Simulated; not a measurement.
An H-capped Si nanowire along [110], 6 atoms a period besides the caps, relaxed period 4.073 Å, atoms relaxed at each strain.

```csv
strain,energy (meV a period),axial force (nN)
-0.015,+15.5,-0.82
+0.015,+13.6,+0.72
```

All values below come from PBE (plane waves to 420 eV, PAW). Mesh 1×1×8. No spin polarisation. One-dimensional cell, images about 11 Å apart. An idealised model, cut from the bulk lattice. It keeps the symmetry and period of its start, so it need not be a minimum against all distortions. Buckling under compression is shut out by symmetry and the short period. Energies are free energies at a Fermi–Dirac width of 0.02 eV, from the unstrained cell.

Largest distance between nuclei across the axis 7.0 Å.

Work out the axial stiffness dF/dε in two ways, and what it means for a modulus.

From the forces: (+0.72 − (-0.82))/0.030 = 51.3 nN. From the energies: (E₊ + E₋)/(ε² c) = 0.0291 eV/(0.015² × 4.073 Å) = 31.75 eV/Å = 50.9 nN. The two agree to within 1 %. A modulus needs an area, which is a convention at this size: a disc as wide as the nuclei (7.0 Å) gives 133 GPa, one 2.5 Å wider 72 GPa.
